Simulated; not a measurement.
(SrO)6/(LiCl)6 rock salt (001) superlattice on SrO, space group P4/nmm.

The geometry comes from a PBE relaxation.

```
CELL_PARAMETERS angstrom
      3.67360     0.00000     0.00000
      0.00000     3.67360     0.00000
      0.00000     0.00000    31.40438
ATOMIC_POSITIONS crystal
  Sr 0.00000 0.00000 0.00444
  O  0.50000 0.50000 0.00274
  Sr 0.50000 0.50000 0.08588
  O  0.00000 0.00000 0.08624
  Sr 0.00000 0.00000 0.16874
  O  0.50000 0.50000 0.16866
  Sr 0.50000 0.50000 0.25136
  O  0.00000 0.00000 0.25144
  Sr 0.00000 0.00000 0.33422
  O  0.50000 0.50000 0.33386
  Sr 0.50000 0.50000 0.41566
  O  0.00000 0.00000 0.41736
  Li 0.00000 0.00000 0.48895
  Cl 0.50000 0.50000 0.50525
  Li 0.50000 0.50000 0.59054
  Cl 0.00000 0.00000 0.58744
  Li 0.00000 0.00000 0.66830
  Cl 0.50000 0.50000 0.66963
  Li 0.50000 0.50000 0.75181
  Cl 0.00000 0.00000 0.75047
  Li 0.00000 0.00000 0.82956
  Cl 0.50000 0.50000 0.83266
  Li 0.50000 0.50000 0.93115
  Cl 0.00000 0.00000 0.91485
```

Method: HSE06 (plane waves to 420 eV, PAW). Spin–orbit coupling is left out. Its k-point mesh 5×5×1, Fermi–Dirac width 0.01 eV. HSE06 ran on meshes of its own (5×5×1); its edges and gaps are taken over the mesh and over extra points off it, mostly where PBE has its edges.

Task: List the levels next to the gap at (0.000, 0.000, 0.500) of this cell's own (folded) zone, from the top of the valence band (the table ends after a fixed count of bands, which can cut a degenerate set).

Result: 
```csv
band,E − E_v (eV)
v4,-0.001
v3,-0.001
v2,0.000
v1,0.000
c1,4.690
c2,4.997
c3,5.255
c4,5.524
```
